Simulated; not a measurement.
Take TlBiS2 (space group R-3m, No. 166; a = 4.0853 Å, c = 21.6959 Å (hexagonal axes)) as the base. Axes: x lies along a and z along c of the hexagonal cell.

Level of theory: PBEsol (PAW, no SOC).

It is then changed as follows: the cell is compressed by 0.60 % along x with no lateral relaxation, atoms relaxed at fixed cell.

Q: Predict the stress tensor and what it implies for the stiffness.

A: Stress of the strained cell less that of the base (GPa, compression positive):
```
   0.54    0.00    0.00
   0.00    0.17    0.10
   0.00    0.10    0.22
```

Then −Δσ_ii/ε with ε = -0.0060 gives relaxed-ion elastic constants: C11 ≈ 89 GPa.

Stability against distortions was not tested.
